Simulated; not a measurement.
## Ni, response to strain

Take Ni in the fcc (Cu type) structure (space group Fm-3m, No. 225; ferromagnetic; relaxed with 0.1 eV smearing) as the base.

```yaml
crystal:
  lattice:
    - [0.00000, 1.76032, 1.76032]
    - [1.76032, 0.00000, 1.76032]
    - [1.76032, 1.76032, 0.00000]
  atoms:
    - { symbol: Ni, position: [0.00000, 0.00000, 0.00000] }
```

Cartesian axes are those of the cell as printed.

Strains are applied to the cell and any free atomic positions relax; under biaxial strain the out-of-plane vector relaxes too.

Method: plane-wave PAW DFT at the PBE level (unnamed code 420 eV), no SOC.

```tsv
variant	space group	largest site moment	shortest interatomic distance
base	Fm-3m (No. 225)	0.67 μB	4.704 bohr
biaxial strain +0.90 %, plane normal [001], relaxed out of plane	I4/mmm (No. 139)	0.67 μB	4.701 bohr
biaxial strain −4.60 %, plane normal [110], relaxed out of plane	Immm (No. 71)	0.64 μB	4.488 bohr
biaxial strain −1.90 %, plane normal [110], relaxed out of plane	Immm (No. 71)	0.66 μB	4.615 bohr
biaxial strain −1.77 %, plane normal [111], relaxed out of plane	R-3m (No. 166)	0.66 μB	4.621 bohr
isotropic strain −5.54 %	Fm-3m (No. 225)	0.60 μB	4.444 bohr
isotropic strain +1.14 %	Fm-3m (No. 225)	0.68 μB	4.758 bohr
uniaxial strain ε_xx = +1.19 %	I4/mmm (No. 139)	0.67 μB	4.704 bohr
uniaxial strain ε_zz = +0.99 %	I4/mmm (No. 139)	0.67 μB	4.704 bohr
tensor shear ε_xz = −2.71 %	Immm (No. 71)	0.67 μB	4.577 bohr
```

Stability against distortions was not tested.
